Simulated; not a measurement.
A periodic model of amorphous IGZO (In6Ga12Zn6O33):

```
CELL_PARAMETERS angstrom
      9.36804     0.02732     0.09704
      0.02732     8.62538    -0.07578
      0.09704    -0.07578     9.12729
ATOMIC_POSITIONS crystal
  In 0.38225 0.81733 0.09365
  In 0.71001 0.57053 0.39167
  In 0.40072 0.06973 0.74756
  In 0.71279 0.03658 0.94878
  In 0.75673 0.36974 0.69761
  In 0.54046 0.42272 0.00217
  Ga 0.04104 0.23759 0.78613
  Ga 0.99741 0.04063 0.25348
  Ga 0.22937 0.18885 0.06032
  Ga 0.33936 0.49816 0.26067
  Ga 0.96917 0.39698 0.17030
  Ga 0.45022 0.41235 0.61564
  Ga 0.62905 0.71774 0.74768
  Ga 0.12718 0.94813 0.56292
  Ga 0.34399 0.12502 0.40435
  Ga 0.82003 0.68464 0.03823
  Ga 0.66432 0.90288 0.29902
  Ga 0.65898 0.24597 0.28458
  Zn 0.08368 0.71857 0.29357
  Zn 0.07265 0.88444 0.91986
  Zn 0.13481 0.39367 0.48248
  Zn 0.98532 0.65012 0.67039
  Zn 0.17143 0.53940 0.92389
  Zn 0.39753 0.72872 0.50051
  O  0.53488 0.08699 0.35293
  O  0.12415 0.09889 0.40940
  O  0.86263 0.85768 0.92629
  O  0.46396 0.62012 0.68948
  O  0.03141 0.19548 0.11301
  O  0.52858 0.30354 0.79249
  O  0.31997 0.25978 0.22645
  O  0.82618 0.37378 0.30781
  O  0.54718 0.46166 0.24081
  O  0.09474 0.88449 0.14427
  O  0.62750 0.36573 0.51213
  O  0.33190 0.23403 0.58961
  O  0.96222 0.52564 0.01212
  O  0.65075 0.22593 0.07524
  O  0.31746 0.01374 0.96660
  O  0.58766 0.93007 0.78051
  O  0.80631 0.05460 0.29952
  O  0.10603 0.03665 0.74853
  O  0.32907 0.93918 0.55139
  O  0.60126 0.77386 0.44619
  O  0.82146 0.71970 0.23979
  O  0.19638 0.31223 0.89526
  O  0.67507 0.59744 0.92002
  O  0.32310 0.49889 0.47225
  O  0.34832 0.56353 0.04364
  O  0.13470 0.70668 0.79972
  O  0.31403 0.72888 0.29146
  O  0.11284 0.48797 0.28494
  O  0.00366 0.39020 0.64498
  O  0.78196 0.61230 0.63972
  O  0.03150 0.77952 0.49724
  O  0.84674 0.20355 0.82414
  O  0.59664 0.87535 0.10534
```

Methods: PBE, scalar-relativistic without spin-orbit coupling; r2SCAN, scalar-relativistic without spin-orbit coupling; HSE06, scalar-relativistic without spin-orbit coupling. Neutral PBE cell, which sets geometry, pressure and energy: sampling: a 2×2×2 Γ-centred mesh; Fermi-Dirac width 0.02 eV; no spin polarisation. Exact exchange is cut at the faces of this 9 Å cell, which leaves hybrid gaps a finite-size error.

The cell was made by melting and quenching with the CHGNet potential and then relaxed with DFT. O atoms were pushed apart under 1.9 Å during the dynamics, to hinder bonds among them. The hot cell started wider than the set density and was brought back towards it in steps. It is the lowest in DFT energy of 2 quenches. It is a model cell: composition and starting density were chosen by hand, and all elements were melted together. No dispersion term was used. Its density started from a set value of 5.59 and ended at 5.51 g/cm³. Cooling (nominally 170 K/ps over its main leg) ran many orders faster than in experiment, which tends to leave more defects and strain. One small periodic cell is one sample of the glass; other quenches scatter about these values. Volume and shape were free in the relaxation.

Question: Give the pressure, the energy against reference phases and the spacing of the highest filled and lowest empty levels.

Answer: 
The pressure on a 2×2×2 Γ-centred mesh is 0.18 GPa and the largest force and stress component on that mesh (the relaxation ran on the zone centre alone) comes out as 0.08 eV/Å and 0.2 GPa. The energy relative to spinel ZnGa2O4 + bixbyite In2O3 (lowest mix at this level among the phases computed, not always the ambient ones) comes out as 0.165 eV/atom and the level gap on a 2×2×2 Γ-centred mesh (PBE) is 0.77 eV. The level gap at the zone centre (PBE) comes out as 0.88 eV, the level gap at the zone centre (r2SCAN) comes out as 1.31 eV and the level gap at the zone centre (HSE06) is 2.47 eV. The distance between the nearest levels spread over more than a fifth of the atoms or a third of the atoms of their main element (six at least) (PBE, zone centre) is 1.15 eV.

Question: At PBE and the zone centre, how localised are the states just below and above the Fermi level (participation number: the atoms over which a state spreads)?

Answer: The highest filled state is spread over 10.1 atoms' worth, largest on O51, with weights by element (charge in smoothed Voronoi cells) O 0.78, Zn 0.19, Ga 0.02. The lowest empty state is spread over 47.4 atoms' worth, largest on In1, with weights by element (charge in smoothed Voronoi cells) O 0.51, In 0.20, Ga 0.19.

At PBE the levels at the filled edge of the gap are localised (band-tail or defect states), and the nearest spread-out levels lie 1.2 eV apart at the zone centre.

Bonds are counted up to In-In 3.12 Å, In-Ga 2.90 Å, In-Zn 2.90 Å, In-O 2.56 Å, Ga-Ga 2.68 Å, Ga-Zn 2.68 Å, Ga-O 2.44 Å, Zn-Zn 2.68 Å, Zn-O 2.36 Å, O-O 1.58 Å. Two cations that share two anions don't count as bonded, nor two that share one unless they lie closer than In-In 3.04 Å, In-Ga 2.82 Å, In-Zn 2.82 Å, Ga-Ga 2.61 Å, Ga-Zn 2.61 Å, Zn-Zn 2.61 Å.
